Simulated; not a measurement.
## Energy from pressure between two volumes: SnO₂ (Cmm2, 6 atoms in the cell)

```yaml
crystal:
  lattice:
    - [4.72578, 0.00000, 0.00000]
    - [0.00000, 4.72578, 0.00000]
    - [0.00000, 0.00000, 3.18043]
  atoms:
    - { symbol: Sn, position: [0.00000, 0.00000, 0.01572] }
    - { symbol: Sn, position: [0.50000, 0.50000, 0.50000] }
    - { symbol: O, position: [0.30700, 0.30700, 0.00000] }
    - { symbol: O, position: [0.80700, 0.19300, 0.50000] }
    - { symbol: O, position: [0.19300, 0.80700, 0.50000] }
    - { symbol: O, position: [0.69300, 0.69300, 0.00000] }
```

Method of the run: PBE, PAW files (plane waves).

Settings: basis.ecutwfc = 1010 eV; kpoints.mp_grid.grid = 5 5 8; hamiltonian.xc = pbe; hamiltonian.pseudopotentials = {kind: paw} (the program's default PAW files); scf.occupations.method = fermi_dirac; scf.occupations.width = 0.01 eV. This cutoff ends a ladder whose last two steps agree within 1 meV/atom.

The second cell is the first with its lattice scaled by 0.98, at the same fractional positions.

The starting cell has typed, rounded lattice constants, without a prior relaxation at this level. Its lattice was rescaled by up to half a per cent. One atom was moved a little off its site on purpose. Forces in the first cell exceed 1 eV/Å. The program's pressure includes its estimate of the finite-basis (Pulay) stress.

| cell | volume (Å³/atom) | pressure (GPa) | F less the first cell's (meV/atom) |
|---|---|---|---|
| first | 11.8381 | 12.87 | 0.00 |
| second | 11.1419 | 29.58 | ? |

Task: Estimate the energy of the second cell from the pressures, and the bulk modulus between the two volumes.

Result: With P = −dF/dV, the trapezoid gives ΔF ≈ −(P₁ + P₂)/2 · ΔV = −(21.225 GPa) · (-0.6962 Å³) = 92.23 meV/atom (1 eV/Å³ = 160.22 GPa). The modulus at fixed fractional positions is B = −ΔP/Δln V = 276 GPa, a mean over the interval; zero pressure lies outside it, so this is not the modulus at equilibrium. P(V) is curved, so the trapezoid lies high by about |ΔV|³·B·(1 + B′)/(12·V̄²) = 1.83 meV/atom for an assumed B′ = 4, which leaves 90.40 meV/atom. The runs gave 90.30 meV/atom, a miss of 0.10 meV/atom. Cases were kept where this miss is small, so the page shows the method and is no test of it.

Left out of this page: 15 runs of the series outside the window shown, repeating another row's setting, or not comparable.

Keys are those of the program.
